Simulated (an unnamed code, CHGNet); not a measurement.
## How the lattice parameter a of cubic perovskite LaAlO₃ (cubic high-temperature phase) moves with the method

No measured value is used here.

| level (code) | value (Å) |
|---|---|
| CHGNet 0.3.0 (CHGNet) | 3.812 |
| LDA (unnamed code) | 3.738 |
| PBE (unnamed code) | 3.812 |
| PBE-D4 (unnamed code) | [?] |

### Question
Some entries are withheld; supply them.

### Answer

- PBE-D4 (unnamed code), value (Å): 3.786

CHGNet 0.3.0, LDA, PBE, PBE-D4: the relaxation could not lower the start's symmetry, so the cell can be a saddle point above a distorted one. Cutoffs and k meshes differ between the levels. The unnamed code's density-functional and Hartree–Fock values are scalar-relativistic unless marked +SOC, with PAW data made under PBE.

Machine-learned potentials (CHGNet 0.3.0) are trained on DFT data, which may include these solids.
